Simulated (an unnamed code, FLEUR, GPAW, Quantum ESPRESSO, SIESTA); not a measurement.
**HfMg6Zn (Amm2, 8 atoms in the cell) computed with different codes at matched settings**

Self-consistent single point.

```xyz
8
Lattice="4.9403 0.0000 0.0000 0.0000 3.1362 5.5357 0.0000 -3.1362 5.5357" Properties=species:S:1:pos:R:3 pbc="T T T"
Mg     2.4702     1.5494     6.4653
Mg     2.4702    -1.5494     6.4653
Mg     2.4702     0.0000     3.6710
Mg     0.0000     1.6000     4.6467
Mg     0.0000    -1.6000     4.6467
Mg     0.0000     0.0000     1.8470
Hf     0.0000     0.0000     7.4904
Zn     2.4702     0.0000     9.0526
```

All programs got the same cell, k-point mesh and kind of occupations (in the unnamed code's words: kpoints.mp_grid.grid = 4 3 3; scf.occupations.method = fermi_dirac; scf.occupations.width = 0.0073 Ry); potentials, basis and cutoffs are each program's usual ones.

| code | model | pressure (GPa) | largest force (eV/Å) | k-points | cutoff |
|---|---|---|---|---|---|
| Quantum ESPRESSO | LDA (PZ), GBRV 1.5 ultrasoft (LDA) pseudopotentials | -3.50 | 0.151 | 12 | 50 Ry |
| GPAW | LDA (Perdew-Wang 92), GPAW PAW datasets LDA (gpaw-data 1.0.1) | -3.40 | 0.158 | 12 | 800 eV |
| FLEUR | LDA (Vosko-Wilk-Nusair), all-electron FLAPW (FLEUR), scalar-relativistic valence | – | 0.150 | 12 | Kmax 3.9 1/bohr |
| unnamed code | LDA (PW92), PAW files made with PBE | -3.42 | 0.156 | 12 | default |
| SIESTA | LDA PW92, numerical atomic orbitals TZP, PseudoDojo LDA standard norm-conserving potentials (rewritten from UPF to PSML) | -2.55 | 0.176 | 20 | grid 400 Ry |

Size of the force on each atom (eV/Å): Sizes of forces hide their directions.

| code | Mg1 | Mg2 | Mg3 | Mg4 | Mg5 | Mg6 | Hf7 | Zn8 |
|---|---|---|---|---|---|---|---|---|
| Quantum ESPRESSO | 0.092 | 0.092 | 0.061 | 0.050 | 0.050 | 0.043 | 0.145 | 0.151 |
| GPAW | 0.099 | 0.099 | 0.061 | 0.053 | 0.053 | 0.045 | 0.148 | 0.158 |
| FLEUR | 0.098 | 0.098 | 0.061 | 0.051 | 0.051 | 0.045 | 0.140 | 0.150 |
| unnamed code | 0.100 | 0.100 | 0.061 | 0.053 | 0.053 | 0.045 | 0.145 | 0.156 |
| SIESTA | 0.147 | 0.147 | 0.060 | 0.110 | 0.110 | 0.100 | 0.176 | 0.120 |

A dash marks a value that a program does not give, or that is left out as unsure.

The spread over the programs that give each value: pressure within 0.95 GPa; largest force within 0.026 eV/Å.

The starting cell comes from a database of computed structures (which also holds hypothetical and non-ambient phases and stackings), without a prior relaxation at this level. Its lattice was rescaled by a random factor within 2.5 % of one. On the unnamed code's run: Spin-orbit coupling is off. In the base run, with a pressure of about -3 GPa the cell is away from its equilibrium volume at this level. Without a gap this mesh is coarse (it stands for a supercell whose shortest vector is 19 Å).

### Question
Why do the programs differ, and what cannot be compared?

### Answer
Differences of this kind can come from the potentials, where these differ, and from what each basis and cutoff leave unconverged. The valence holds different numbers of electrons (Quantum ESPRESSO 92, GPAW 84, FLEUR 98, the unnamed code 98, SIESTA 92). The zero of total energies and Fermi levels follows the potentials and each program's conventions, so they are not compared here. SIESTA uses small atom-centred bases, whose incompleteness enters pressures, forces and empty levels differently from a plane-wave cutoff. FLEUR treats all electrons, but the usual bases taken here (sphere radii, linearisation, local orbitals, empty states) were not tested for convergence, so the values are no reference for the others. The unnamed code's pressure is given at a fixed set of plane waves, as the other plane-wave codes print theirs. The unnamed code's smearing width was typed in Ry to four decimals, so it matches the others to a few per cent. The same LDA comes in different parametrisations, which differ slightly. The programs reduce the same mesh by symmetry to different extents, which changes the work and not the result.

The shared mesh is coarse (it stands for a supercell whose shortest vector is 19 Å), so the values are not converged in it.

Left out of this page: ABINIT (with a known weakness of the program); CP2K (unsound by tests on forces, stress, charge or solver warnings); Elk (stopped by limits of time or memory).

Keys are those of the unnamed code.
